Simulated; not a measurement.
**A computed series for Nb: response to strain**

Start from Nb in the bcc (W type) structure (space group Im-3m, No. 229; a = 3.311 Å; relaxed with 0.1 eV smearing). Axes: x, y, z lie along the cube axes.

Strains are applied to the cell and any free atomic positions relax.

All numbers come from PBE (plane waves to 420 eV, PAW, scalar-relativistic without spin-orbit coupling).

Candidates:
(a) uniaxial strain ε_zz = +3.00 %
(b) uniaxial strain ε_zz = +2.50 %
(c) uniaxial strain ε_zz = −3.00 %

Notes on the quantities. energy relative to the base: free energy F.

Q: Order them by energy relative to the base, lowest first.

A: (b) uniaxial strain ε_zz = +2.50 % (+8.3 meV/atom), (a) uniaxial strain ε_zz = +3.00 % (+12 meV/atom), (c) uniaxial strain ε_zz = −3.00 % (+13 meV/atom)

No phonon test of stability was made. All final runs are without spin polarisation.

The program is a quantum-chemistry and plane-wave code.
